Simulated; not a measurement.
Take CuI in the zinc blende structure (space group F-43m, No. 216; a = 6.023 Å) as the base.

The values are results of plane-wave PAW DFT at the r2SCAN level (unnamed code 500 eV), no spin-orbit coupling, not measurements.

Carriers are added at fixed cell with a uniform background; the Fermi–Dirac width is that of 300 K.

One change was made to it. Results:

```json
[
 {"quantity": "gap between the host's bands", "base": "1.67 eV", "after": "1.65 eV"},
 {"quantity": "Fermi level relative to the doped band's edge (positive inside the band; to 0.05 eV)", "base": "–", "after": "+0.90 eV"},
 {"quantity": "gap character", "base": "direct at Γ", "after": "direct at Γ"}
]
```

Q: Name the change that was made.
A) holes 7.0×10^20 cm⁻³
B) electrons 3.0×10^21 cm⁻³
C) holes 1.5×10^21 cm⁻³
D) electrons 7.0×10^20 cm⁻³

A: D, electrons 7.0×10^20 cm⁻³. For comparison, the Fermi level from band edge in the other runs: holes 7.0×10^20 cm⁻³ gives +0.10 eV; holes 1.5×10^21 cm⁻³ gives +0.20 eV; electrons 3.0×10^21 cm⁻³ gives +1.20 eV.

Charged cell with a jellium background: band edges are those of the host's band count, energies are not comparable with the neutral cell, and many-body gap narrowing is missing. Spin-orbit coupling, missing from the scalar runs, can matter with I. Whether these cells are dynamically stable was not tested. The final runs are not spin-polarised.
